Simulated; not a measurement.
# MgS (F-43m, No. 216; start mp-13032; metastable phase)

All values below come from PBE0 form with 10 % exact exchange (plane waves, PAW).

Settings: plane-wave cutoff 460 eV, 8×8×8 k mesh, Fermi–Dirac smearing 0.01 eV, scalar-relativistic PAW data made under PBE.

Cell (relaxed with PBEsol):

```cif
data_Mg4S4
_chemical_formula_sum 'Mg4 S4'
_space_group_name_H-M_alt 'F-43m'
_space_group_IT_number 216
_space_group_name_Hall 'F -4 2 3'
_cell_length_a 5.65178
_cell_length_b 5.65178
_cell_length_c 5.65178
_cell_angle_alpha 90.000
_cell_angle_beta 90.000
_cell_angle_gamma 90.000
loop_
_atom_site_label
_atom_site_type_symbol
_atom_site_symmetry_multiplicity
_atom_site_Wyckoff_symbol
_atom_site_fract_x
_atom_site_fract_y
_atom_site_fract_z
_atom_site_occupancy
Mg1 Mg 4 a 0.00000 0.00000 0.00000 1
S1 S 4 d 0.75000 0.75000 0.75000 1
```
(The calculation used a cell of 2 atoms; values per cell refer to that cell.)

band gap: 4.18 eV (on the SCF k mesh) (direct)

Note: cell and atoms aren't relaxed at this level (pressure 0.9 GPa).

The computed numbers hold no vibrational or temperature effects.

It cost around 90 core-seconds (rough) of CPU time.

A start named mp-… is a Materials Project structure, which can be a computed phase never made.

The program is a first-principles code.
